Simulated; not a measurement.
# Cd, pressure series

Take Cd in the hcp (Mg type) structure (space group P6_3/mmc, No. 194) as the base.

```xyz
2
Lattice="3.0159 0.0000 0.0000 -1.5080 2.6119 0.0000 0.0000 0.0000 5.8216" Properties=species:S:1:pos:R:3 pbc="T T T"
Cd     0.0000     1.7412     4.3662
Cd     1.5080     0.8706     1.4554
```

Cell and atoms are relaxed at each pressure.

Level of theory: PBE (plane waves to 420 eV, PAW, spin-orbit coupling left out), earlier PAW set.

```tsv
P (GPa)	V (Å³/atom)
-2.00	24.438
-1.00	23.588
0.90	22.422
2.10	21.798
4.50	20.928
9.00	19.752
15.00	18.569
22.50	17.551
30.01	16.800
```

A third-order Birch–Murnaghan fit to these points gives V₀ = 22.91 Å³/atom, B₀ = 38 GPa and B₀′ = 6.1. At pressure 30 GPa the volume is 73.3 % of V₀.

Load acts through the strain it causes; cell and atoms are relaxed under it. Stability against distortions was not tested. No other phases were tried under pressure.

The program is a first-principles code.
